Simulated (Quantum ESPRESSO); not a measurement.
Input and output of a self-consistent single point for the (111) slab of BaF2 (cut from a parent of space group no. 225; 6 atoms in the cell) (Quantum ESPRESSO).

Computed with PBE, PseudoDojo standard norm-conserving (PBE) pseudopotentials (plane waves; Quantum ESPRESSO).

The change in words: vacuum of 15.4 angstrom (first run: 14 Å); assume_isolated: default → 2D. Reference geometry:
```
CELL_PARAMETERS angstrom
      4.37091     0.00000     0.00000
      2.18546     3.78532     0.00000
      0.00000     0.00000    19.35318
ATOMIC_POSITIONS crystal
  Ba 0.00000 0.00000 0.40780
  Ba 0.33333 0.33333 0.59220
  F  0.66667 0.66667 0.36170
  F  0.33333 0.33333 0.45390
  F  0.00000 0.00000 0.54610
  F  0.66667 0.66667 0.63830
```

Reference input (self-consistent single point, DFT, PBE, plane waves, PseudoDojo standard norm-conserving (PBE) pseudopotentials): ecutwfc = 85 Ry; occupations = smearing; smearing = fd; degauss = 0.000734986 Ry; mixing_mode = local-TF; potentials = {Ba: Ba.upf, F: F.upf}; K_POINTS = automatic 3 3 1 0 0 0; conv_thr = 1e-08 Ry; mixing_beta = 0.2. This run's input differs from it in these lines:

```diff
@@ -17,2 +17,3 @@
     degauss = 0.000734986,
+    assume_isolated = '2D',
 /
@@ -29,10 +30,10 @@
    2.18545497     3.78531905     0.00000000
-   0.00000000     0.00000000    19.35318500
+   0.00000000     0.00000000    20.70633700
 ATOMIC_POSITIONS {alat}
-Ba    0.00000000    0.00000000    1.80561719
-Ba    0.50000000    0.28867514    2.62210730
-F     1.00000000    0.57735027    1.60149909
-F     0.50000000    0.28867514    2.00973972
-F     0.00000000    0.00000000    2.41798477
-F     1.00000000    0.57735027    2.82622540
+Ba    0.00000000    0.00000000   -0.40824680
+Ba    0.50000000    0.28867514    0.40824680
+F     1.00000000    0.57735027   -0.61236310
+F     0.50000000    0.28867514   -0.20412103
+F     0.00000000    0.00000000    0.20412103
+F     1.00000000    0.57735027    0.61236310
 K_POINTS {automatic}
```

Log, with long lists cut:

```
     Self-consistent Calculation

     iteration #  1     ecut=    85.00 Ry     beta= 0.20

---- Real-time Memory Report at c_bands before calling an iterative solver
           256 MiB given to the printing process from OS
           231 MiB allocation reported by mallinfo(arena+hblkhd)
------------------

     total energy              =    -310.39894867 Ry
     estimated scf accuracy    <       0.99868206 Ry

     iteration #  2     ecut=    85.00 Ry     beta= 0.20

---- Real-time Memory Report at c_bands before calling an iterative solver
           408 MiB given to the printing process from OS
   [... lines left out ...]
           498 MiB given to the printing process from OS
           397 MiB allocation reported by mallinfo(arena+hblkhd)
------------------

     negative rho (up, down):  1.378E-05 0.000E+00

     total energy              =    -310.23317862 Ry
     estimated scf accuracy    <       0.00000002 Ry

     iteration # 25     ecut=    85.00 Ry     beta= 0.20

---- Real-time Memory Report at c_bands before calling an iterative solver
           498 MiB given to the printing process from OS
           397 MiB allocation reported by mallinfo(arena+hblkhd)
------------------

     negative rho (up, down):  3.704E-08 0.000E+00
     End of self-consistent calculation

     the Fermi energy is    -6.4470 ev

!    total energy              =    -310.23317861 Ry
     estimated scf accuracy    <          7.4E-09 Ry
     smearing contrib. (-TS)   =       0.00000000 Ry
     internal energy E=F+TS    =    -310.23317861 Ry

     convergence has been achieved in  25 iterations

     negative rho (up, down):  3.704E-08 0.000E+00

     Forces acting on atoms (cartesian axes, Ry/au):

     atom    1 type  1   force =     0.00000000    0.00000000   -0.01000235
     atom    2 type  1   force =     0.00000000    0.00000000    0.01000235
     atom    3 type  2   force =     0.00000000    0.00000000    0.00538770
     atom    4 type  2   force =     0.00000000    0.00000000    0.00691724
     atom    5 type  2   force =     0.00000000    0.00000000   -0.00691724
   [... lines left out ...]
     Total force =     0.018811     Total SCF correction =     0.000131
   [... lines left out ...]

     negative rho (up, down):  3.704E-08 0.000E+00
          total   stress  (Ry/bohr**3)                   (kbar)     P=       -3.61
  -0.00003461   0.00000000   0.00000000           -5.09        0.00        0.00
   0.00000000  -0.00003461   0.00000000            0.00       -5.09        0.00
   0.00000000   0.00000000  -0.00000440            0.00        0.00       -0.65

   JOB DONE.
```

The run converged in 25 iterations. Against the reference run the free energy is nearly the same (within 1 meV/atom), the largest force hardly changes (0.258 to 0.257 eV/Å) and the gap on the mesh goes from 6.269 to 6.307 eV.

The starting cell has typed, rounded lattice constants, without a prior relaxation at this level. The slab is cut from that crystal, and its faces are unrelaxed. Its lattice was rescaled by up to half a per cent. Spin polarisation is off, which suits this stoichiometric closed-shell slab; a gap of a slab can lie between surface states.

Cost on one core of a shared machine: roughly 6 min.
